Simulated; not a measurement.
We consider SiF4 (I-43m, No. 217, 5 atoms in the cell), described by PBE0 (plane waves, PAW).

Numerical settings: plane-wave cutoff 460 eV, 6×6×6 k mesh, Fermi–Dirac smearing 0.01 eV, scalar-relativistic PAW data made under PBE.

The cell has the measured lattice parameters. Conventional cell: a = 5.4586 Å, b = 5.4586 Å, c = 5.4586 Å, α = 90.00°, β = 90.00°, γ = 90.00°.

```
F4Si
1.0
   -2.72929     2.72929     2.72929
    2.72929    -2.72929     2.72929
    2.72929     2.72929    -2.72929
Si F
1 4
Direct
  0.00000   0.00000   0.00000
  0.67000   0.67000   0.67000
  0.00000   0.00000   0.33000
  0.00000   0.33000   0.00000
  0.33000   0.00000   0.00000
```

### Question
List the 17 lowest band energies at Γ above −25 eV (eV, relative to the valence band maximum), grouping those that round alike.

### Answer
At Γ: -23.04, -21.90 (×3), -4.82, -3.38 (×3), -1.18 (×2), -0.86 (×3), -0.57 (×3), 11.07.

Note: the run warned that its exchange threshold was loose for the stress; cell and atoms aren't relaxed at this level (largest force component 0.05 eV/Å, pressure 0.2 GPa).

The program is an electronic-structure code.
